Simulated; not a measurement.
## A computed series for AlN: response to strain

Base system: AlN in the zinc blende structure (space group F-43m, No. 216).

```
AlN
1.0
    0.00000     2.17113     2.17113
    2.17113     0.00000     2.17113
    2.17113     2.17113     0.00000
Al N
1 1
Cartesian
  0.00000   0.00000   0.00000
  1.08557   1.08557   1.08557
```

Cartesian axes are those of the cell as printed.

Strains are applied to the cell with its other strains held at zero, and any free atomic positions relax.

All numbers come from LDA/PAW, scalar-relativistic without spin-orbit coupling.

| case | gap character | band gap | electron mass | smallest direct gap |
|---|---|---|---|---|
| base | – | 3.25 eV | 0.52 mₑ along k, 0.32 mₑ across (at X) | 4.39 eV |
| uniaxial strain ε_zz = −3.00 % | indirect, Γ → M | … | 0.49 mₑ along k, 0.33 mₑ across (at X) | … |
| uniaxial strain ε_zz = −2.50 % | indirect, Γ → M | 3.12 eV | 0.49 mₑ along k, 0.33 mₑ across (at X) | 4.55 eV |
| uniaxial strain ε_zz = −2.00 % | indirect, Γ → M | 3.14 eV | 0.50 mₑ along k, 0.33 mₑ across (at X) | 4.51 eV |
| uniaxial strain ε_zz = −1.50 % | indirect, Γ → M | 3.17 eV | 0.50 mₑ along k, 0.33 mₑ across (at X) | 4.48 eV |
| uniaxial strain ε_zz = −0.50 % | indirect, Γ → M | 3.22 eV | 0.52 mₑ along k, 0.32 mₑ across (at X) | 4.42 eV |
| uniaxial strain ε_zz = +0.50 % | indirect, Γ → X | 3.23 eV | 0.52 mₑ along k, 0.32 mₑ across (at X) | 4.34 eV |
| uniaxial strain ε_zz = +1.50 % | indirect, Γ → X | 3.20 eV | 0.52 mₑ along k, 0.32 mₑ across (at X) | 4.23 eV |
| uniaxial strain ε_zz = +2.00 % | indirect, Γ → X | 3.18 eV | 0.52 mₑ along k, 0.33 mₑ across (at X) | 4.18 eV |
| uniaxial strain ε_zz = +3.00 % | indirect, k = (0.077, 0.077, 0.154) in the run's primitive reciprocal basis → X | 3.15 eV | 0.51 mₑ along k, 0.33 mₑ across (at X) | 4.08 eV |

Problem. Complete the table.

Solution. 
- uniaxial strain ε_zz = −3.00 %, band gap: 3.09 eV
- uniaxial strain ε_zz = −3.00 %, smallest direct gap: 4.58 eV

Masses are band curvatures over ±0.01 Å⁻¹ around the edge. Along k means along the line from Γ to the band edge. Whether these cells are dynamically stable was not tested. This is not the structure that AlN has at room temperature and ambient pressure. Labels in the gap column are those of the standard path for the cell's own space group. In the mass column X is the cubic cell's label: under strain along z, the cubic X points split into M (along z) and X (in the plane).
